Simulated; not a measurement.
Consider a (11-20) superlattice of 9 layers of GaN and 1 of ZnO (both in the wurtzite type), in-plane lattice that of GaN; the cell holds Ga18N18Zn2O2.

Levels used, each named beside its values: PBE (plane waves to 420 eV, PAW); HSE06 (plane waves to 420 eV, PAW). Geometries and values that name no level are of the first. Scalar-relativistic, without spin–orbit coupling; PBE gaps are too small against experiment. Its k-point mesh 4×5×2, Fermi–Dirac width 0.01 eV. HSE06 ran on meshes of its own (3×3×1); its edges and gaps are taken over the mesh and over extra points off it, mostly where PBE has its edges.

Task: Predict its period and gap.

Result: The period comes out as 16.15 Å and the in-plane lattice vectors, held fixed at those of GaN, are 5.574 and 5.244 Å. The strain of bulk ZnO held on this lattice, in plane and along the normal is -1.87 and -0.95 %, then +1.58 % and the PBE gap of the superlattice over the mesh and listed points off it is 1.57 eV. The HSE06 gap of the superlattice over the mesh and listed points off it is 2.81 eV.
